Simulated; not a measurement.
Starting geometry of a relaxation of a model of amorphous Zr30O72 on silicon (001), as a machine-learned potential (CHGNet) left it. It is a model cell: composition and starting density were chosen by hand.

```
Zr15O36Si32
1.0
   10.94000     0.00000     0.00000
    0.00000    10.94000     0.00000
    0.00000     0.00000    22.75353
Si Zr O
64 30 72
Direct
  0.16665   0.42038   0.01399
  0.37915   0.11113   0.99983
  0.17737   0.90640   0.97430
  0.36668   0.67449   0.02127
  0.66256   0.38532   0.99477
  0.87935   0.14882   0.00404
  0.59689   0.84924   0.01581
  0.84817   0.60539   0.00618
  0.98807   0.02066   0.07117
  0.24895   0.25785   0.06670
  0.00145   0.51006   0.06514
  0.22121   0.79383   0.06601
  0.49434   0.00281   0.07008
  0.74673   0.26026   0.06590
  0.47170   0.52992   0.07748
  0.74223   0.74469   0.07049
  0.11721   0.14020   0.13030
  0.36024   0.38488   0.13066
  0.10994   0.64396   0.12747
  0.36048   0.89164   0.13066
  0.61853   0.13277   0.12728
  0.87246   0.38541   0.12690
  0.61577   0.63303   0.13394
  0.86402   0.88815   0.12805
  0.98923   0.26163   0.19143
  0.23907   0.01302   0.19308
  0.98949   0.76617   0.18995
  0.23141   0.51114   0.19055
  0.48695   0.25220   0.18717
  0.74227   0.01119   0.19095
  0.48836   0.76110   0.19211
  0.74451   0.50415   0.18986
  0.10818   0.38536   0.25423
  0.36816   0.13178   0.25364
  0.11586   0.88452   0.25339
  0.36050   0.63142   0.24982
  0.61024   0.37263   0.24677
  0.86554   0.13760   0.25408
  0.61972   0.88271   0.25198
  0.87017   0.63828   0.25006
  0.99435   0.01187   0.31547
  0.23805   0.25654   0.31408
  0.98024   0.51434   0.31737
  0.23799   0.74795   0.31384
  0.49631   0.00082   0.31505
  0.72548   0.25500   0.31449
  0.48059   0.49479   0.30549
  0.74839   0.76133   0.31226
  0.12896   0.12555   0.37853
  0.34976   0.38581   0.37419
  0.10886   0.63094   0.38097
  0.37578   0.86444   0.37152
  0.61402   0.11668   0.38314
  0.79524   0.42880   0.36424
  0.65408   0.58373   0.34597
  0.87788   0.89387   0.38152
  0.02881   0.22619   0.45387
  0.25347   0.98990   0.42974
  0.03616   0.79677   0.43448
  0.19979   0.47220   0.43523
  0.46755   0.17509   0.45352
  0.79226   0.06132   0.43363
  0.49952   0.74038   0.43115
  0.66688   0.51590   0.47156
  0.14007   0.27917   0.78175
  0.66903   0.15785   0.89657
  0.40977   0.56147   0.56156
  0.14946   0.23030   0.94666
  0.11823   0.84898   0.56167
  0.92701   0.40819   0.89695
  0.20618   0.66359   0.88382
  0.51689   0.84910   0.54723
  0.18724   0.91118   0.79313
  0.78785   0.81217   0.50652
  0.67322   0.86030   0.78091
  0.94062   0.77093   0.67577
  0.42623   0.83845   0.68371
  0.39996   0.43179   0.93626
  0.85692   0.87521   0.92989
  0.18793   0.57891   0.68790
  0.47507   0.89358   0.89969
  0.91192   0.08386   0.56145
  0.94288   0.07160   0.73375
  0.71251   0.36456   0.78792
  0.16009   0.36648   0.55859
  0.86750   0.30352   0.65876
  0.44497   0.62974   0.79335
  0.89581   0.53672   0.56187
  0.36656   0.11123   0.57882
  0.60387   0.32161   0.58092
  0.67273   0.58250   0.68643
  0.40730   0.16224   0.83906
  0.93022   0.66843   0.81342
  0.63043   0.09071   0.67628
  0.42936   0.70075   0.49568
  0.55975   0.45931   0.51455
  0.35727   0.52787   0.85535
  0.31953   0.27883   0.89767
  0.51670   0.19239   0.52361
  0.07304   0.78573   0.83651
  0.82903   0.63356   0.63191
  0.65376   0.87717   0.94814
  0.56767   0.73105   0.72382
  0.23892   0.05116   0.97120
  0.60776   0.00130   0.84778
  0.05567   0.19192   0.52641
  0.09864   0.71789   0.62942
  0.04547   0.55968   0.87024
  0.68257   0.82434   0.58093
  0.88079   0.18745   0.45344
  0.41513   0.30470   0.43102
  0.35017   0.07474   0.47653
  0.77840   0.00884   0.50477
  0.97902   0.75292   0.50208
  0.26535   0.83527   0.92413
  0.00849   0.41005   0.61380
  0.57109   0.24712   0.82197
  0.94676   0.90177   0.59884
  0.27409   0.90163   0.71610
  0.31204   0.21608   0.77087
  0.80825   0.07080   0.94726
  0.26627   0.49144   0.50301
  0.79718   0.72207   0.74007
  0.77758   0.98048   0.72753
  0.97376   0.26868   0.73737
  0.15490   0.89262   0.46867
  0.59121   0.60442   0.42378
  0.02212   0.64397   0.73288
  0.31604   0.60243   0.95876
  0.34559   0.98445   0.83629
  0.78970   0.44551   0.70945
  0.73047   0.22055   0.72269
  0.58527   0.50275   0.76502
  0.46183   0.08110   0.93379
  0.54067   0.96467   0.72960
  0.95913   0.25168   0.96100
  0.87793   0.69587   0.94967
  0.50774   0.21224   0.64141
  0.59108   0.31660   0.93823
  0.77774   0.39909   0.58604
  0.03743   0.91260   0.94758
  0.09162   0.08167   0.79152
  0.26259   0.50265   0.61408
  0.08433   0.37195   0.46228
  0.47435   0.76748   0.98623
  0.75496   0.41862   0.43831
  0.34901   0.64896   0.71306
  0.23919   0.97347   0.58397
  0.77187   0.48319   0.96967
  0.07693   0.30933   0.86446
  0.29379   0.74069   0.81347
  0.96221   0.13043   0.64863
  0.25529   0.24307   0.60227
  0.02174   0.90206   0.72665
  0.42794   0.73165   0.60710
  0.48784   0.97321   0.61871
  0.54248   0.76569   0.83725
  0.82989   0.50358   0.82807
  0.60789   0.82766   0.46451
  0.74532   0.16812   0.60666
  0.53502   0.46306   0.01343
  0.17902   0.43601   0.73925
  0.81674   0.81837   0.84316
  0.80007   0.27726   0.85919
  0.75584   0.60970   0.50886
  0.55433   0.49863   0.62875
```

The numbers are results of PBE, scalar-relativistic without spin-orbit coupling (plane waves to 420 eV, PAW), not measurements. Sampling: the zone centre alone; Fermi-Dirac width 0.05 eV; no spin polarisation. One k-point is coarse where levels lie close to the Fermi energy, as here: forces can move by some tenths of an eV/Å on a denser mesh. The cell may change along c alone.

Neighbours within Si-Si 2.60 Å, Si-Zr 2.93 Å, Si-O 2.04 Å, Zr-Zr 3.41 Å, Zr-O 2.64 Å, O-O 1.58 Å count as bonded. Two cations that share two anions don't count as bonded, nor two that share one unless they lie closer than Si-Si 2.38 Å, Si-Zr 2.85 Å, Zr-Zr 3.32 Å.

Problem. What does the relaxation do?

Solution. The energy falls by 51 meV/atom in 51 steps, and the largest force component goes from 1.70 to 0.020 eV/Å. The calculation finished and met its thresholds. The volume changes by -2.6 %, to 2651.4 Å³ (the energy change holds a step of up to some meV/atom where a fresh plane-wave basis is taken at the new cell). Stress components of up to 1.7 GPa stay. Mean coordination at one set of cut-offs (metal atoms count anions alone where O, N, F or Cl are present; crystal and film together): Si 3.94 to 3.97, Zr 5.63 to 5.67, O 2.92 to 2.90. A later run seeded with moments lost them.

Problem. Which 12 atoms move most, and how (Å, apart from the cell's own change and a common shift)?

Solution. 
```tsv
atom	dx	dy	dz
O105	1.62	-0.01	-0.23
O134	0.47	-0.52	-1.02
O126	0.92	0.04	0.58
O151	0.20	-0.31	0.85
Zr81	-0.83	-0.26	-0.17
O97	0.63	-0.55	-0.14
O135	-0.29	0.43	0.50
O153	0.33	0.07	-0.60
Zr71	-0.37	-0.03	0.54
Si1	-0.38	0.37	-0.38
Si2	-0.36	0.40	0.34
Si3	-0.47	0.25	0.32
```
